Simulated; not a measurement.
A run: hypothetical P-62m Y3Si5; Kohn–Sham DFT with the PBEsol functional, run with PAW and 420 eV plane waves, scalar-relativistic without spin-orbit coupling.

Input:

Input:
```yaml
crystal:
  lattice:
    - [6.5018141359, 0, 0]
    - [-3.2509070679, 5.6307362124, 0]
    - [0, 0, 4.1507946329]
  atoms:
    - { symbol: Y, position: [0, 0.6456237099, 0] }
    - { symbol: Y, position: [0.6456237099, 0, 0] }
    - { symbol: Y, position: [0.3543762901, 0.3543762901, 0] }
    - { symbol: Si, position: [0.6666666667, 0.3333333333, 0.5] }
    - { symbol: Si, position: [0.3333333333, 0.6666666667, 0.5] }
    - { symbol: Si, position: [0, 0.2636441888, 0.5] }
    - { symbol: Si, position: [0.2636441888, 0, 0.5] }
    - { symbol: Si, position: [0.7363558112, 0.7363558112, 0.5] }
basis: { ecutwfc: 420, ecutrho_ratio: 4, xc_grid: 2, fft_grid_basis: typed }
kpoints: { mp_grid: { grid: [8, 8, 11] } }
hamiltonian:
  xc: pbesol
  dispersion: none
  pseudopotentials: { kind: paw }
scf: { occupations: { method: fermi_dirac, width: 0.05 }, convergence: { dr2_threshold: 0.0000000008 } }
output: { forces: true, stress: true }
```

Output (explanatory and most iteration lines left out):

```
Pseudopotential: Y, paw, valence charge 11
Pseudopotential: Si, paw, valence charge 4
Crystal: 8 atoms, lattice volume = 151.961 Å³
Basis set: ecut = 420 eV, 2941 PW (Γ), exchange–correlation on 90×90×60 points (8 copies of the dense FFT grid, shifted against one another)
Bands: 35, of which v1, the nominal top of the filled ones, is band 27 counted from 1 (26 counted from 0)
Symmetry: 12 space group operations
Space group: P-62m (ITA 189), of the structure as read, at distance tolerance 5.3e-5 Å
k-points: 60 of 704 (time reversal used)
Functional: x = pbesol(κ = 0.804, μ = 0.12345679012345678), c = pbesol(β = 0.046)
SCF iter   1: F=—  HF=-14498.900651 eV  |F-HF|=—  |Δ(HF+E_count)|=         —  Δρ=3.92e-3  dr2=3.23e-2  ethr=1.77e-3  ⟨swp⟩=7.4  Hψ=10247  notcnv=0  defer=2
SCF iter   2: F=—  HF=-14498.894295 eV  |F-HF|=—  |Δ(HF+E_count)|=   6.36e-3  Δρ=2.35e-3  dr2=1.12e-2  ethr=6.09e-5  ⟨swp⟩=1.2  Hψ=2641  notcnv=0  defer=11
SCF 1 converged in 7 iterations: F = -14498.891453 eV  dr2 = 4.37e-10
SCF converged after 7 iterations
Free energy (F): -14498.891453 eV
Internal energy: -14498.868573 eV  (E = F + TS)
E sigma→0 (E₀):  -14498.880013 eV
Entropy (-TS):   -0.022881 eV (-2.860 meV/atom)
Fermi energy:    11.133053 eV
--- Forces (eV/Å), atoms counted from 1 ---
  atom   1  Y      0.00045738    -0.00079220     0.00000000
  atom   2  Y     -0.00091476     0.00000000     0.00000000
  atom   3  Y      0.00045738     0.00079220    -0.00000000
  atom   4  Si    -0.00000000     0.00000000     0.00000000
  atom   5  Si    -0.00000000     0.00000000     0.00000000
  atom   6  Si    -0.00155969     0.00270147    -0.00000000
  atom   7  Si     0.00311939    -0.00000000    -0.00000000
  atom   8  Si    -0.00155969    -0.00270147    -0.00000000
--- Stress (GPa, compression-positive) ---
        0.002598       0.000000       0.000000
        0.000000       0.002598       0.000000
        0.000000       0.000000      -0.000222
  P = ⅓ Tr σ = 0.0017 GPa (0.017 kbar)
```

Stability against distortions was not tested. The final runs are not spin-polarised. An odd electron count without spin: Y3Si5. The cell is Y₃Si₅ (space group P-62m, No. 189; a hypothetical phase, not in the database extracts checked).
